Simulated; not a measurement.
Here is the system:

```xyz
2
Lattice="4.3453 0.0000 0.0000 2.1726 3.7631 0.0000 2.1726 -1.2544 3.7601" Properties=species:S:1:pos:R:3 pbc="T T T"
Sb     4.3453     0.0000     2.6328
Sb     4.3453     2.5088     1.1273
```

No spin polarisation.

Calculations: r2SCAN+rVV10 (PAW, no SOC). k-mesh 16×16×16 (Γ-centred); smearing 0.1 eV (Fermi–Dirac).

Question: Predict the band gap and in-plane stress.

Answer: The band gap is zero and the mean in-plane stress (compression positive) is -0.4 GPa.

Spin-orbit coupling, missing from the scalar runs, can matter with Sb. The cells carry an imposed strain or load. No phonon test of stability was made. The cell was made from Sb in the A7 type structure (space group R-3m, No. 166; layered) by this change: biaxial strain +0.44 %, plane normal [001], relaxed out of plane.
